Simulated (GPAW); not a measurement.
Troubleshooting GPAW: a failed run on HfV₂N₃ (Immm, 6 atoms in the cell). The aim is a self-consistent single point with DFT LDA (Perdew-Wang 92), plane waves, GPAW PAW datasets LDA (gpaw-data 1.0.1).

Input as run:

```python
from ase import Atoms
from ase.units import GPa
from gpaw import GPAW, PW

atoms = Atoms(['Hf', 'V', 'V', 'N', 'N', 'N'],
              cell=[[-1.514800, 2.133725, 4.620685],
                    [1.514800, -2.133725, 4.620685],
                    [1.514800, 2.133725, -4.620685]],
              scaled_positions=[[0.000000, 0.000000, 0.000000],
                                [0.681510, 0.681510, 0.000000],
                                [0.318490, 0.318490, 0.000000],
                                [0.830380, 0.330380, 0.500000],
                                [0.169620, 0.669620, 0.500000],
                                [0.500000, 0.000000, 0.500000]],
              pbc=True)

calc = GPAW(mode=PW(60),
            xc='LDA',
            kpts={'size': (8, 8, 8), 'gamma': True},
            occupations={'name': 'marzari-vanderbilt', 'width': 0.136},
            nbands=-14,
            convergence={'density': 1e-05, 'energy': 1e-05},
            symmetry={'symmorphic': False, 'tolerance': 0.0005},
            maxiter=120,
            txt='-')

atoms.calc = calc

energy = atoms.get_potential_energy()
print('Energy (eV):', round(energy, 6))
forces = atoms.get_forces()
print('Forces (eV/Ang):')
print(forces.round(5))
stress = atoms.get_stress()
print('Stress (GPa, Voigt):', (stress / GPa).round(4))
```

Log, with long lists cut:

```
Input parameters:
  convergence: {density: 1e-05,
                energy: 1e-05}
  kpts: {gamma: True,
         size: (8, 8, 8)}
  maxiter: 120
  mode: {ecut: 60.0,
         name: pw}
  nbands: -14
  occupations: {name: marzari-vanderbilt,
                width: 0.136}
  symmetry: {symmorphic: False,
             tolerance: 0.0005}

species:
  Hf:
   [... lines left out ...]

Occupation numbers: Marzari-Vanderbilt:
  width: 0.1360  # eV

Eigensolver

Densities:
  Coarse grid: 10*10*10 grid
  Fine grid: 20*20*20 grid
  Total Charge: 0.000000

Density mixing:
  Method: separate
  Backend: pulay
  Linear mixing parameter: 0.05
  old densities: 5
  Damping of long wavelength oscillations: 50

Hamiltonian:
  XC and Coulomb potentials evaluated on a 20*20*20 grid
  External potential:
    NoExternalPotential

Number of atoms: 6
Number of atomic orbitals: 51
Number of bands in calculation: 40
Number of valence electrons: 53
Bands to converge: occupied

Density initialized from atomic densities
  40 bands from LCAO basis set

Atomic positions and initial magnetic moments

Positions:
   0 Hf     0.000000    0.000000    0.000000    ( 0.0000,  0.0000,  0.0000)
   1 V     -0.000000   -0.000000    6.298086    ( 0.0000,  0.0000,  0.0000)
   2 V     -0.000000   -0.000000    2.943284    ( 0.0000,  0.0000,  0.0000)
   3 N      0.000000    2.133725    3.053164    ( 0.0000,  0.0000,  0.0000)
   4 N      1.514800    0.000000    1.567521    ( 0.0000,  0.0000,  0.0000)
   5 N      0.000000    2.133725    0.000000    ( 0.0000,  0.0000,  0.0000)

Unit cell:
           periodic     x           y           z      points  spacing
  1. axis:    yes   -1.514800    2.133725    4.620685    10     0.3874
  2. axis:    yes    1.514800   -2.133725    4.620685    10     0.2879
  3. axis:    yes    1.514800    2.133725   -4.620685    10     0.2470

  Lengths:   5.310191   5.310191   5.310191
  Angles:  146.850885 132.616369  59.046883

Effective grid spacing dv^(1/3) = 0.3909

Traceback (most recent call last):
   [... frames left out ...]
numpy.linalg.LinAlgError: The leading minor of order 60 of B is not positive definite. The factorization of B could not be completed and no eigenvalues or eigenvectors were computed.

The above exception was the direct cause of the following exception:

Traceback (most recent call last):
   [... frames left out ...]
ValueError: Too few plane waves or grid points
```

### Question
From the messages shown, name the fault and mend the input.

### Answer
The fault is the plane-wave cutoff: `PW()` takes it in eV, and 60 eV is far too low, leaving too few plane waves for the bands. A number of this size may have been meant in rydberg. To fix it, give a sound cutoff in eV. The program stopped with an error.

The sound input it was made from differs as follows (other fixes are possible):
```diff
-calc = GPAW(mode=PW(60),
+calc = GPAW(mode=PW(900),
```

With that input, the run converged in 25 iterations: free energy E − TS (from the program's reference atoms) -63.3135 eV; Fermi level (on the code's own zero) 12.07 eV; largest force (vector length) 0.174 eV/Å (DFT LDA (Perdew-Wang 92), plane waves, GPAW PAW datasets LDA (gpaw-data 1.0.1)).

On the sound input: the starting cell comes from a database of computed structures (which also holds hypothetical and non-ambient phases and stackings), without a prior relaxation at this level. Spin-orbit coupling is off. Spin polarisation is off; with an odd number of electrons in the cell that forces a metal, and a magnetic state may lie lower.
